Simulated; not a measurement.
## Wurtzite BN (high-pressure phase): elastic constant C33 by level of theory

No measured value is used here.

```csv
level (code),value (GPa),cell (Å³/atom)
LDA,1094,5.76
BLYP,957,6.08
PBE,1009,5.97
PBEsol,1048,5.88
PBE-D3(BJ),1044,5.88
r²SCAN,1064,5.90
r²SCAN+rVV10,1073,5.88
HSE06,1099,5.83
LC-ωPBE,1138,5.80
```

PBE-D3(BJ): the dispersion coefficients are held fixed in the derivatives. Each level is taken at its own relaxed cell. Cutoffs and k meshes differ between the levels. The program's density-functional and Hartree–Fock values are scalar-relativistic unless marked +SOC, with PAW data made under PBE.

The program is a first-principles code.
